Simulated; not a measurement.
Phonon-limited resistivity of LiPd (P-6m2) against temperature in μΩ·cm, PBEsol, DFPT electron-phonon coupling, linearised Boltzmann equation, harmonic crystal at a fixed cell. x, y and z are the axes of this cell:
```yaml
crystal:
  lattice:
    - [2.74158, 0.00000, 0.00000]
    - [-1.37079, 2.37428, 0.00000]
    - [0.00000, 0.00000, 4.14669]
  atoms:
    - { symbol: Li, position: [0.00000, 0.00000, 0.00000] }
    - { symbol: Pd, position: [0.33333, 0.66667, 0.50000] }
```

| T | ρ (x, y) | ρ (z) |
|---|---|---|
| 50 K | 0.122 | 0.61 |
| 77 K | 0.38 | 1.46 |
| 100 K | 0.63 | ___ |
| 150 K | 1.20 | 4.0 |
| 200 K | 1.75 | 5.9 |
| 250 K | 2.3 | ___ |
| 273 K | 2.5 | ___ |
| 300 K | 2.8 | 9.5 |
| 350 K | 3.2 | 11.3 |

Q: Fill in the missing entries.

A: 
- 100 K, ρ (z): 2.2
- 250 K, ρ (z): 7.7
- 273 K, ρ (z): 8.5

A metal at this level (no band gap). Only scattering by harmonic phonons is included (no impurities, grain boundaries, electron-electron scattering or thermal expansion). Spin-orbit coupling is left out. Halving the electron mesh (36x36x20) moves the resistivity by up to 11 %. Smearing 0.20 eV; phonons on a 6x6x4 q mesh, which this run doesn't test and which matters most at low temperature.

Formula and space group known from diffraction (Crystallography Open Database), not checked to be the room-temperature form: LiPd (P-6m2).
